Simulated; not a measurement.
# Pb, response to strain

The parent structure is Pb in the fcc (Cu type) structure (space group Fm-3m, No. 225; a = 4.9341 Å; relaxed with 0.1 eV smearing). Axes: x, y, z lie along the cube axes.

Strains are applied to the cell and any free atomic positions relax; under biaxial strain the out-of-plane vector relaxes too.

Calculations: PBEsol (PAW, no spin-orbit coupling).

Notes on the quantities. pressure: mean of the normal stresses, compression positive; energy relative to the base: free energy F.

| variant | volume per atom | pressure | energy relative to the base |
|---|---|---|---|
| base | 30.03 Å³ | 0.0 GPa | 0 meV/atom |
| biaxial strain −1.96 %, plane normal [001], relaxed out of plane | 29.75 Å³ | 0.5 GPa | +2.6 meV/atom |
| biaxial strain −0.68 %, plane normal [001], relaxed out of plane | ? | ? | +0.3 meV/atom |
| biaxial strain +1.99 %, plane normal [110], relaxed out of plane | 30.64 Å³ | -0.9 GPa | +4.8 meV/atom |
| biaxial strain +3.84 %, plane normal [111], relaxed out of plane | 31.22 Å³ | -1.5 GPa | +17 meV/atom |
| isotropic strain −5.26 % | 25.54 Å³ | 11.4 GPa | +136 meV/atom |
| isotropic strain +0.64 % | 30.61 Å³ | -0.9 GPa | +1.6 meV/atom |
| uniaxial strain ε_yy = −1.69 % | 29.52 Å³ | 0.8 GPa | +1.6 meV/atom |
| uniaxial strain ε_zz = −4.20 % | 28.77 Å³ | 2.3 GPa | +10 meV/atom |
| tensor shear ε_yz = +0.58 % | 30.03 Å³ | 0.0 GPa | +0.3 meV/atom |

### Question
What belongs in the blanks?

### Answer

- biaxial strain −0.68 %, plane normal [001], relaxed out of plane, volume per atom: 29.92 Å³
- biaxial strain −0.68 %, plane normal [001], relaxed out of plane, pressure: 0.2 GPa

A biaxial case was relaxed in a doubled cell and then solved in the primitive one. Stability against distortions was not tested.
